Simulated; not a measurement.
# CoSi2, pressure series

Take CoSi2 in a hypothetical AlB2-type structure (space group P6/mmm, No. 191; a = 4.119 Å, c = 2.477 Å) as the base. Real CoSi2 is cubic, of the fluorite type.

Cell and atoms are relaxed at each pressure.

Level of theory: PBEsol, scalar-relativistic without spin-orbit coupling.

```
P (GPa)  V (Å³/atom)
-------  -----------
-2.00         12.287
-1.00         12.208
0.30          12.110
0.70          12.080
1.50          12.023
3.00          11.918
4.99          11.787
7.49          11.632
9.99          11.488
```

Q: Fit a third-order Birch–Murnaghan equation of state.

A: Least squares on P(V) = (3B₀/2)[(V₀/V)^(7/3) − (V₀/V)^(5/3)]·[1 + (3/4)(B₀′ − 4)((V₀/V)^(2/3) − 1)] gives V₀ = 12.13 Å³/atom, B₀ = 162 GPa and B₀′ = 4.5.

No symmetry-breaking start was tried, so stability is untested. In one run the seeded moments were lost during the SCF. No spin polarisation for CoSi2.
